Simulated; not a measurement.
```
CELL_PARAMETERS angstrom
     -0.00053     5.56691     5.56724
      5.56831    -0.00160     5.56831
      5.56724     5.56691    -0.00053
ATOMIC_POSITIONS crystal
  Si 0.00322 0.99681 0.00322
  Ge 0.00334 0.99663 0.49675
  Si 0.99990 0.49995 0.99990
  Si 0.99855 0.50477 0.49846
  Ge 0.49675 0.99663 0.00334
  Ge 0.50163 0.99501 0.50163
  Si 0.49846 0.50477 0.99855
  Si 0.49826 0.50493 0.49826
  Si 0.12178 0.12819 0.12178
  Ge 0.12166 0.12837 0.62825
  Si 0.12510 0.62505 0.12510
  Si 0.12645 0.62023 0.62654
  Ge 0.62825 0.12837 0.12166
  Ge 0.62337 0.12999 0.62337
  Si 0.62654 0.62023 0.12645
  Si 0.62674 0.62007 0.62674
```

The mixing enthalpy is taken against the end members in the diamond type, relaxed in the same cell and mesh.

Levels used, each named beside its values: PBE (plane waves to 420 eV, PAW); HSE06 (plane waves to 420 eV, PAW). Geometries and values that name no level are of the first. Spin–orbit coupling is left out; PBE gaps are too small against experiment. Its k-point mesh 4×4×4, Fermi–Dirac width 0.01 eV. HSE06 ran on meshes of its own (3×3×3); its edges and gaps are taken over the mesh and over extra points off it, mostly where PBE has its edges.

Q: Give the composition and order of this alloy cell, and its volume, bond lengths, mixing enthalpy and gap.

A: A 16-atom cell of (Si,Ge) started in the diamond structure, site fractions Si 0.625, Ge 0.375, short-range order +0.33 in the first shell of the mixed sites (0 is random, a negative value favours unlike neighbours), space group C2/m at the end, an ordered arrangement that its symmetry holds.
| Item | Result |
|---|---|
| volume per atom | 21.58 Å³ |
| Si–Si bonds | 2.393 Å on average, from 2.369 to 2.414 (15) |
| Ge–Si bonds | 2.415 Å on average, from 2.411 to 2.421 (10) |
| Ge–Ge bonds | 2.445 Å on average, from 2.434 to 2.453 (7) |
| mixing enthalpy per site of the mixed sublattice | 19 meV |
| departure of the mean lattice parameter from Vegard's line | -0.2 % |
| PBE gap over the mesh and listed points off it | 0.48 eV |
| HSE06 gap (3×3×3 mesh) | 1.01 eV |
